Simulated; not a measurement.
Pressure series in Mg2Sn

Start from Mg2Sn (space group Fm-3m, No. 225).

```yaml
crystal:
  lattice:
    - [0.00000, 3.38068, 3.38068]
    - [3.38068, 0.00000, 3.38068]
    - [3.38068, 3.38068, 0.00000]
  atoms:
    - { symbol: Sn, position: [0.00000, 0.00000, 0.00000] }
    - { symbol: Mg, position: [0.25000, 0.25000, 0.25000] }
    - { symbol: Mg, position: [0.75000, 0.75000, 0.75000] }
```

Cell and atoms are relaxed at each pressure.

Level of theory: r2SCAN, PAW, 500 eV (scalar-relativistic without spin-orbit coupling).

Notes on the quantities. hole mass: degenerate bands, along [100]; enthalpy: H = E + PV relative to the base's energy.

| change | lattice parameter a | hole mass | enthalpy |
|---|---|---|---|
| base | 6.761 Å | 0.12, 0.24, 0.24 mₑ (at Γ) | – |
| pressure −2 GPa | 6.871 Å | 0.11, 0.25, 0.25 mₑ (at Γ) | -0.33 eV/atom |
| pressure −1 GPa | 6.814 Å | 0.11, 0.25, 0.25 mₑ (at Γ) | -0.16 eV/atom |
| pressure 0.9 GPa | 6.720 Å | 0.13, 0.24, 0.24 mₑ (at Γ) | +0.14 eV/atom |
| pressure 2.1 GPa | 6.668 Å | 0.13, 0.24, 0.24 mₑ (at Γ) | +0.33 eV/atom |
| pressure 4.5 GPa | 6.578 Å | 0.14, 0.24, 0.24 mₑ (at Γ) | +0.69 eV/atom |
| pressure 9 GPa | 6.442 Å | 0.16, 0.24, 0.24 mₑ (at Γ) | +1.34 eV/atom |
| pressure 15 GPa | 6.300 Å | 0.17, 0.24, 0.24 mₑ (at Γ) | +2.14 eV/atom |
| pressure 22.5 GPa | 6.163 Å | 0.18, 0.24, 0.24 mₑ (at Γ) | +3.09 eV/atom |
| pressure 30 GPa | 6.052 Å | – | +3.97 eV/atom |

The levels and masses belong to the bands next to the band gap. Load acts through the strain it causes; cell and atoms are relaxed under it. Masses are band curvatures over ±0.01 Å⁻¹ around the edge. Whether these cells are dynamically stable was not tested. Competing high-pressure phases were not computed.
